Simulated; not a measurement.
I4mm Co5Ge7, pressure series

Take Co5Ge7 (space group I4mm, No. 107; a = 7.639 Å, c = 5.804 Å; non-magnetic; a known phase of the Co–Ge system) as the base.

Cell and atoms are relaxed at each pressure.

The values are results of PBE/PAW, scalar-relativistic without spin-orbit coupling, not measurements.

```
case              c/a ratio     density
----------------  ---------  ----------
base                  0.760  7.87 g/cm³
pressure −2 GPa       0.760  7.76 g/cm³
pressure −1 GPa       0.760  7.82 g/cm³
pressure 0.3 GPa      0.760  7.89 g/cm³
pressure 0.7 GPa      0.760  7.91 g/cm³
pressure 1.5 GPa      0.759  7.96 g/cm³
pressure 3 GPa        0.759           ?
pressure 5 GPa        0.758  8.14 g/cm³
pressure 7.5 GPa      0.758  8.26 g/cm³
pressure 10 GPa       0.757           ?
```

Complete the table.


- pressure 3 GPa, density: 8.04 g/cm³
- pressure 10 GPa, density: 8.37 g/cm³

Load acts through the strain it causes; cell and atoms are relaxed under it. Stability against distortions was not tested. Competing high-pressure phases were not computed. Starting moments died away, wholly or in part, for the base; another magnetic solution may exist. All final runs are without spin polarisation. An odd electron count without spin: Co5Ge7.
